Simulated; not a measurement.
Band offset of GaAs/GaAs0.5P0.5 (001) on GaAs by the potential line-up, from a (001) superlattice of 6 double layers of GaAs and 6 of GaAs0.5P0.5 (both in the zinc blende type), in-plane lattice that of GaAs; the cell holds Ga48As36P12 (the alloy is one fixed pattern in a 16-atom cell, repeated, and so ordered). Offsets are the edge of GaAs0.5P0.5 less that of GaAs.

Levels used, each named beside its values: PBE (plane waves to 420 eV, PAW); HSE06 (plane waves to 420 eV, PAW). Geometries and values that name no level are of the first. Spin–orbit coupling is left out; PBE gaps are too small against experiment. Its k-point mesh 4×4×1, Fermi–Dirac width 0.01 eV. HSE06 ran on meshes of its own (5×5×4, 2×2×3); its edges and gaps are taken over the mesh and over extra points off it, mostly where PBE has its edges.

```tsv
quantity (eV)	GaAs	GaAs0.5P0.5
valence edge over the bulk's mean potential (HSE06)	1.198	1.990
conduction edge over the same (HSE06)	2.193	3.357
```

In the superlattice the mean electrostatic potential energy in GaAs0.5P0.5 lies -0.835 eV against that in GaAs (PBE).

### Question
Work out the offsets.

### Answer
Valence: 1.990 − (1.198) + (-0.835) = -0.043 eV. Conduction: 3.357 − (2.193) + (-0.835) = +0.329 eV.
